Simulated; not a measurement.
# Hf3N4 (I-43d, No. 220)

All values below come from r²SCAN-D4 (plane waves, PAW).

Run with plane-wave cutoff 500 eV, 8×8×8 k mesh, gaussian smearing 0.02 eV, scalar-relativistic PAW data made under PBE.

Cell (relaxed at this level):

Hf3N4 is modelled in the cubic space group I-43d (No. 220), Pearson symbol cI28. Lattice parameters: a = b = c = 6.6916 Å, α = β = γ = 90.00°. Hf on 12b is coordinated by 4 N at 2.192 Å and 4 N at 2.452 Å. N on 16c has 3 Hf at 2.192 Å and 3 Hf at 2.452 Å. (Neighbours: up to the widest gap in distance over summed covalent radii, below 1.35, at either atom; cation-cation and far metal-metal contacts left out.)
(The calculation used a cell of 14 atoms; values per cell refer to that cell.)

```yaml
band_gap: 1.35 eV (on the SCF k mesh)
```

Measured, for comparison: band gap 1.8 eV (temperature not stated, no zero-point or thermal correction, N 1s X-ray absorption and emission; as tabulated in Yablonskikh et al. (2013), doi:10.1002/pssa.201330338).

Note: the relaxation could not lower the start's symmetry, so the cell can be a saddle point above a distorted one.

Spin–orbit coupling is not included.

It cost about 10 core-minutes (a rough figure) of CPU time.
